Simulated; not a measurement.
Step 3 of the relaxation of H interstitial in wurtzite AlN, charge −1: positions (Å) and forces (eV/Å). Calculation: PBE, PAW (plane waves to 420 eV). Γ-point k-points, no spin polarisation. The relaxation began from the geometry relaxed at the charge before, with small random moves. Other starts of this defect can end lower.

```
193
Lattice="12.5210 0.0000 0.0000 0.0000 10.8435 0.0000 0.0000 0.0000 15.0545" Properties=species:S:1:pos:R:3:forces:R:3 pbc="T T T"
Al    -0.0015     1.7988     5.0209    0.0338    0.0135    0.0293
Al     0.0008     3.6600     2.5037    0.0095   -0.2323   -0.1164
Al     1.6662     0.8908     2.5658   -0.0006   -0.1285   -0.1856
Al     1.5685     4.5115     5.0083   -0.0871   -0.0484   -0.0357
N      0.0195     1.6530     1.8287   -0.2765   -0.6219   -0.0988
N      0.0002     3.5807     4.3830   -0.0107    0.2626    0.2415
N      1.5740     0.9061     4.4399   -0.0030   -0.0562   -0.0124
N      1.5630     4.4948     1.8904    0.0680    0.1235   -0.0314
Al    -0.0023     1.8063    10.0254    0.0354   -0.0161    0.0054
Al    -0.0012     3.6122     7.5229    0.0262   -0.0291   -0.0593
Al     1.5668     0.9004     7.5200   -0.0037   -0.0136    0.0225
Al     1.5684     4.5209    10.0207    0.0040    0.0063   -0.0417
N      0.0004     1.8013     6.9259   -0.0342    0.0489    0.0051
N      0.0001     3.6146     9.4348   -0.0106    0.0032    0.0111
N      1.5653     0.9037     9.4352   -0.0194    0.0164   -0.0229
N      1.5610     4.5117     6.9175    0.0171    0.0154    0.0349
Al    -0.0010     1.8422    14.9017    0.0924   -0.1494   -0.2010
Al    -0.0009     3.6349    12.5061    0.0059   -0.0814    0.0079
Al     1.5719     0.9021    12.5176    0.0974    0.0177   -0.0581
Al     1.5756     4.5244    15.0247    0.0161    0.0709    0.0679
N     -0.0012     1.8104    11.9469   -0.0371    0.0384    0.0296
N     -0.0008     3.6433    14.4323   -0.0123    0.0070   -0.0705
N      1.5715     0.9116    14.4290    0.1237    0.0703   -0.0484
N      1.5703     4.5238    11.9337   -0.0042   -0.0140    0.0131
Al    -0.0005     7.2208     4.9993    0.0028   -0.0783    0.0869
Al    -0.0012     9.0213     2.4940    0.0924    0.2092    0.0677
Al     1.5727     6.3198     2.4901    0.0032    0.0398   -0.0050
Al     1.5661     9.9261     5.0129    0.0416   -0.0015    0.0895
N      0.0027     7.2218     1.9040   -0.0307   -0.0410   -0.1415
N     -0.0004     9.0291     4.4138    0.0085    0.0566   -0.0785
N      1.5632     6.3135     4.4039    0.0229    0.0193    0.0092
N      1.5689     9.9554     1.9090    0.0993   -0.1730    0.0743
Al    -0.0010     7.2268    10.0209    0.0049    0.0166    0.0476
Al    -0.0011     9.0304     7.5161    0.0135    0.0277    0.0745
Al     1.5639     6.3241     7.5122    0.0411   -0.0391    0.0171
Al     1.5664     9.9376    10.0182   -0.0120   -0.0067    0.0836
N      0.0011     7.2249     6.9182   -0.0251    0.0173   -0.0528
N     -0.0004     9.0353     9.4354   -0.0165    0.0006   -0.0821
N      1.5645     6.3269     9.4268    0.0115   -0.0206    0.0033
N      1.5643     9.9367     6.9283   -0.0144   -0.0132   -0.0677
Al     0.0006     7.2298    15.0305    0.0026    0.0539    0.0594
Al    -0.0017     9.0346    12.5210    0.0139    0.0063    0.1858
Al     1.5671     6.3296    12.5251   -0.0045    0.0586    0.0638
Al     1.5680     9.9388    15.0309   -0.2060    0.2247    0.1436
N      0.0011     7.2300    11.9408   -0.0447   -0.0731   -0.1017
N     -0.0046     9.0444    14.4530    0.0368   -0.1950   -0.1717
N      1.5671     6.3325    14.4468    0.0094   -0.0651   -0.0826
N      1.5653     9.9378    11.9409   -0.0115    0.0130   -0.1112
Al     3.1466     1.8138     5.0266   -0.0211   -0.0220    0.0092
Al     3.1427     3.6168     2.4999   -0.0594   -0.0003   -0.0080
Al     4.7101     0.9001     2.5013    0.0447    0.0078   -0.0504
Al     4.6993     4.5186     5.0070    0.0070   -0.0022    0.0022
N      3.1514     1.8135     1.8991    0.0241    0.0053   -0.0325
N      3.1325     3.6125     4.4117    0.0284    0.0043    0.0182
N      4.6975     0.9032     4.4122   -0.0101   -0.0235    0.0270
N      4.6968     4.5223     1.8986    0.0096   -0.0756   -0.0289
Al     3.1333     1.8088    10.0193    0.0092   -0.0094    0.0113
Al     3.1315     3.6170     7.5182    0.0016   -0.0090   -0.0012
Al     4.7002     0.9001     7.5202   -0.0107   -0.0162   -0.0260
Al     4.6969     4.5195    10.0235   -0.0050   -0.0243   -0.0453
N      3.1323     1.8053     6.9305    0.0245    0.0256    0.0215
N      3.1311     3.6157     9.4292   -0.0054    0.0262    0.0120
N      4.6966     0.9028     9.4295    0.0077   -0.0148    0.0187
N      4.6956     4.5157     6.9196    0.0072    0.0118   -0.0032
Al     3.1409     1.8105    15.0281   -0.0394   -0.0311    0.0020
Al     3.1344     3.6155    12.5250    0.0043   -0.0310   -0.0237
Al     4.6952     0.9033    12.5291    0.0267    0.0007   -0.0622
Al     4.6973     4.5227    15.0353    0.0128    0.0132    0.0336
N      3.1346     1.8088    11.9319   -0.0059    0.0209   -0.0074
N      3.1354     3.6185    14.4406   -0.0314   -0.0267    0.0105
N      4.7037     0.9042    14.4404   -0.1081   -0.0206    0.0613
N      4.6981     4.5206    11.9350   -0.0193   -0.0128    0.0332
Al     3.1302     7.2216     5.0053    0.0073    0.0211   -0.0188
Al     3.1395     9.0304     2.4991   -0.0841   -0.0107   -0.0031
Al     4.6985     6.3221     2.4947   -0.0587    0.0976   -0.0095
Al     4.6963     9.9347     5.0070   -0.0098    0.0176    0.0179
N      3.1279     7.2293     1.8984    0.0886   -0.0806   -0.0242
N      3.1298     9.0317     4.4135    0.0117   -0.0031    0.0035
N      4.6954     6.3236     4.4074    0.0156   -0.0103    0.0281
N      4.6950     9.9410     1.9025    0.0623   -0.0128   -0.0155
Al     3.1309     7.2292    10.0219    0.0061   -0.0200   -0.0118
Al     3.1304     9.0334     7.5139    0.0249   -0.0276   -0.0002
Al     4.6954     6.3243     7.5144   -0.0002   -0.0335    0.0041
Al     4.6961     9.9383    10.0229    0.0048   -0.0021   -0.0330
N      3.1300     7.2239     6.9182   -0.0196    0.0213   -0.0022
N      3.1304     9.0340     9.4284    0.0180    0.0300   -0.0072
N      4.6956     6.3240     9.4279   -0.0070    0.0358    0.0200
N      4.6953     9.9372     6.9205   -0.0091    0.0153   -0.0004
Al     3.1338     7.2283    15.0346   -0.0066    0.0602    0.0712
Al     3.1300     9.0382    12.5298    0.0294   -0.0098    0.0002
Al     4.6968     6.3269    12.5276    0.0189    0.0165    0.0162
Al     4.6953     9.9408    15.0400    0.0627    0.0422    0.0275
N      3.1320     7.2308    11.9372    0.0012   -0.0013   -0.0065
N      3.1323     9.0429    14.4472   -0.0254   -0.0812   -0.0236
N      4.6960     6.3285    14.4441    0.0310   -0.0072   -0.0293
N      4.6959     9.9391    11.9348   -0.0143    0.0098    0.0449
Al     6.2616     1.8075     5.0096   -0.0041    0.0108   -0.0078
Al     6.2598     3.6153     2.4945    0.0131    0.0288    0.0108
Al     7.8090     0.8995     2.4978    0.0625    0.0285   -0.0354
Al     7.8214     4.5197     5.0064   -0.0124   -0.0173    0.0151
N      6.2622     1.8106     1.8976   -0.0335   -0.0077    0.0250
N      6.2607     3.6119     4.4085    0.0010    0.0135   -0.0033
N      7.8251     0.9023     4.4105    0.0048   -0.0163    0.0075
N      7.8266     4.5195     1.8985   -0.0436   -0.0296    0.0040
Al     6.2602     1.8077    10.0240   -0.0025    0.0032   -0.0256
Al     6.2613     3.6136     7.5157   -0.0243   -0.0065   -0.0285
Al     7.8222     0.8988     7.5199   -0.0115   -0.0114   -0.0203
Al     7.8236     4.5191    10.0212   -0.0054    0.0030   -0.0232
N      6.2614     1.8049     6.9199    0.0023    0.0144    0.0223
N      6.2593     3.6141     9.4270    0.0168    0.0057    0.0264
N      7.8229     0.9019     9.4289    0.0106   -0.0004    0.0303
N      7.8242     4.5165     6.9196    0.0265   -0.0010   -0.0073
Al     6.2570     1.8089    15.0389    0.0960   -0.0191   -0.0291
Al     6.2606     3.6151    12.5292    0.0120    0.0135   -0.0128
Al     7.8202     0.9035    12.5288    0.0578    0.0177   -0.0414
Al     7.8218     4.5227    15.0386    0.0546   -0.0035   -0.0306
N      6.2604     1.8092    11.9353   -0.0277   -0.0115    0.0342
N      6.2619     3.6155    14.4448   -0.0275    0.0147    0.0070
N      7.8256     0.9046    14.4418   -0.1130   -0.0140    0.0324
N      7.8235     4.5211    11.9338   -0.0068   -0.0027    0.0246
Al     6.2602     7.2269     5.0069   -0.0045    0.0203   -0.0199
Al     6.2612     9.0320     2.4945   -0.0146    0.0506    0.0098
Al     7.8239     6.3241     2.4934    0.0011    0.0243    0.0294
Al     7.8251     9.9351     5.0057    0.0017   -0.0026    0.0249
N      6.2601     7.2294     1.8994    0.0190   -0.0424   -0.0173
N      6.2604     9.0348     4.4093    0.0068   -0.0095   -0.0055
N      7.8248     6.3240     4.4088   -0.0063   -0.0074   -0.0150
N      7.8257     9.9415     1.9012   -0.0009   -0.0520   -0.0030
Al     6.2591     7.2299    10.0233    0.0161   -0.0046   -0.0323
Al     6.2595     9.0345     7.5141    0.0183   -0.0014   -0.0026
Al     7.8264     6.3240     7.5148   -0.0124   -0.0070   -0.0085
Al     7.8232     9.9375    10.0233    0.0133    0.0195   -0.0273
N      6.2600     7.2264     6.9190    0.0113    0.0063    0.0187
N      6.2611     9.0354     9.4269   -0.0288    0.0012    0.0191
N      7.8252     6.3266     9.4276   -0.0183   -0.0056    0.0152
N      7.8253     9.9374     6.9195    0.0005   -0.0017   -0.0073
Al     6.2605     7.2315    15.0380   -0.0030   -0.0025    0.0028
Al     6.2592     9.0368    12.5330    0.0121    0.0051   -0.0435
Al     7.8217     6.3283    12.5288    0.0192   -0.0259   -0.0102
Al     7.8218     9.9407    15.0392   -0.0166    0.0443    0.0253
N      6.2609     7.2314    11.9361   -0.0257    0.0023    0.0122
N      6.2597     9.0388    14.4473   -0.0080   -0.0259   -0.0187
N      7.8248     6.3267    14.4433   -0.0239    0.0224    0.0075
N      7.8248     9.9411    11.9365   -0.0160   -0.0316    0.0287
Al     9.3765     1.8094     5.0240    0.0095    0.0279    0.0229
Al     9.3773     3.6163     2.5028    0.1012   -0.0380   -0.0211
Al    10.8548     0.8891     2.5576    0.1501   -0.0539   -0.1271
Al    10.9519     4.5130     5.0071    0.1034   -0.0914   -0.0120
N      9.3803     1.8107     1.8944   -0.1976    0.0852   -0.0054
N      9.3885     3.6115     4.4152   -0.0368   -0.0082   -0.0210
N     10.9490     0.9080     4.4272   -0.0073   -0.1007    0.1042
N     10.9584     4.4898     1.8899   -0.0729    0.2107    0.0127
Al     9.3870     1.8080    10.0198   -0.0157    0.0063   -0.0105
Al     9.3897     3.6150     7.5152   -0.0086    0.0230    0.0154
Al    10.9537     0.8987     7.5204    0.0264    0.0139    0.0167
Al    10.9514     4.5203    10.0186    0.0142    0.0330   -0.0257
N      9.3891     1.8038     6.9302   -0.0072    0.0127   -0.0193
N      9.3894     3.6170     9.4275   -0.0016   -0.0234    0.0039
N     10.9558     0.9040     9.4330   -0.0178    0.0046    0.0049
N     10.9606     4.5121     6.9170   -0.0410    0.0011    0.0294
Al     9.3731     1.8172    15.0231    0.2016   -0.1025    0.0673
Al     9.3858     3.6166    12.5224    0.0244   -0.0085   -0.0259
Al    10.9423     0.9036    12.5241   -0.0008   -0.0115   -0.0908
Al    10.9421     4.5253    15.0271    0.0476    0.0402    0.0388
N      9.3862     1.8099    11.9320   -0.0466    0.0040    0.0006
N      9.3895     3.6186    14.4367   -0.0770    0.0345    0.0351
N     10.9514     0.9103    14.4386   -0.2137    0.1031   -0.1270
N     10.9522     4.5251    11.9312   -0.0328   -0.0205    0.0259
Al     9.3902     7.2224     5.0041   -0.0093    0.0040   -0.0018
Al     9.3873     9.0302     2.4982   -0.0245   -0.0183    0.0000
Al    10.9531     6.3237     2.4878   -0.0345   -0.0677    0.0371
Al    10.9574     9.9272     5.0107   -0.0728    0.0045    0.0902
N      9.3910     7.2248     1.8983    0.0052    0.0162   -0.0252
N      9.3918     9.0310     4.4123    0.0101    0.0277   -0.0079
N     10.9559     6.3114     4.4066    0.0053    0.0782   -0.0734
N     10.9581     9.9561     1.9080   -0.1771   -0.1936    0.0518
Al     9.3878     7.2299    10.0208    0.0292   -0.0040   -0.0040
Al     9.3896     9.0327     7.5122   -0.0252   -0.0099    0.0176
Al    10.9570     6.3228     7.5119   -0.0271   -0.0064    0.0146
Al    10.9532     9.9387    10.0203    0.0244   -0.0139    0.0465
N      9.3920     7.2245     6.9167    0.0065    0.0062    0.0134
N      9.3897     9.0368     9.4279   -0.0143   -0.0094   -0.0075
N     10.9553     6.3274     9.4265   -0.0188   -0.0220   -0.0058
N     10.9555     9.9373     6.9269    0.0190   -0.0150   -0.0908
Al     9.3875     7.2291    15.0357   -0.0084   -0.0177    0.0420
Al     9.3884     9.0373    12.5298   -0.0094   -0.0056   -0.0111
Al    10.9507     6.3302    12.5265    0.0743    0.0441    0.0361
Al    10.9457     9.9369    15.0312    0.2651    0.2293    0.1215
N      9.3891     7.2300    11.9368   -0.0345    0.0247   -0.0017
N      9.3865     9.0383    14.4476   -0.0087   -0.0172   -0.0216
N     10.9553     6.3309    14.4478   -0.0425   -0.0302   -0.0687
N     10.9541     9.9382    11.9398   -0.0198    0.0386   -0.0541
H     -0.0241     0.6235     1.3554    0.0920    0.6237    0.4366
```

The cell's energy here lies 0.077 eV above the relaxed end, reached after 6 steps.
